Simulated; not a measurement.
Start from ScAl$_{3}$ in the Cu3Au type structure (space group Pm-3m, No. 221; a = 4.107 Å; relaxed with 0.1 eV smearing). Axes: x, y, z lie along the cube axes.

Level of theory: PBE (plane waves to 420 eV, PAW, no spin-orbit coupling).

Now apply this change: a pure shear with ε_xy = ε_yx = 0.0133; the atoms relax in the strained cell.

Q: Predict the stress tensor and what it implies for the stiffness.

A: Stress of the strained cell less that of the base (GPa, compression positive):
```
    0.1    -1.9     0.0
   -1.9     0.1     0.0
    0.0     0.0     0.0
```

Then −Δσ/γ with γ = 2ε = 0.0266 gives secant stiffness values (nonlinear terms included at this strain): C66 ≈ 70 GPa.

No phonon test of stability was made. All final runs are without spin polarisation.

The program is an electronic-structure code.
